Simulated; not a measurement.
Consider a 16-atom cell of (Mo,Ti) started in the body-centred cubic structure, site fractions Mo 0.500, Ti 0.500, short-range order +0.12 in the first shell of the mixed sites (0 is random, a negative value favours unlike neighbours), space group P1 at the end. Its start:

```
CELL_PARAMETERS angstrom
      1.57331    -4.76404    -4.78448
      4.78608     1.60587     4.78868
     -4.79231    -4.78488     1.59155
ATOMIC_POSITIONS crystal
  Mo 0.86536 0.24843 0.87135
  Mo 0.93662 0.12298 0.43431
  Ti 0.42439 0.12503 0.95393
  Ti 0.49064 0.99853 0.49553
  Ti 0.75461 0.49719 0.74610
  Mo 0.81248 0.37405 0.31228
  Ti 0.28662 0.36185 0.81465
  Mo 0.37864 0.25794 0.38145
  Ti 0.64214 0.75978 0.62469
  Ti 0.70392 0.62661 0.19097
  Mo 0.99779 0.99417 0.00064
  Ti 0.18184 0.61702 0.67099
  Mo 0.25752 0.50601 0.24841
  Ti 0.57193 0.88621 0.06886
  Mo 0.06526 0.87666 0.56573
  Mo 0.13022 0.74755 0.12011
```

These are PBE (plane waves to 420 eV, PAW) values and carry that method's errors. Spin–orbit coupling is left out; the runs are not spin-polarised. Its k-point mesh 5×6×5, Fermi–Dirac width 0.05 eV.

Question: Predict the alloy's volume and bond lengths.

Answer: The volume per atom is 16.08 Å³ . The bond lengths below pool the first and second neighbour shells of the body-centred cubic lattice, so their averages also depend on how many pairs of each kind lie in each shell and don't rank the nearest-neighbour bonds. The Mo–Ti bonds is 2.963 Å on average, from 2.641 to 3.307 (58 pairs). The Mo–Mo bonds comes out as 2.903 Å on average, from 2.637 to 3.242 (27). The Ti–Ti bonds is 2.920 Å on average, from 2.734 to 3.374 (27) and the check of the structure type comes out as not passed: over a tenth of the atoms count other neighbours than the ideal type within 1.2 times their shortest bond (scaled by covalent radii), so no mixing enthalpy is given.
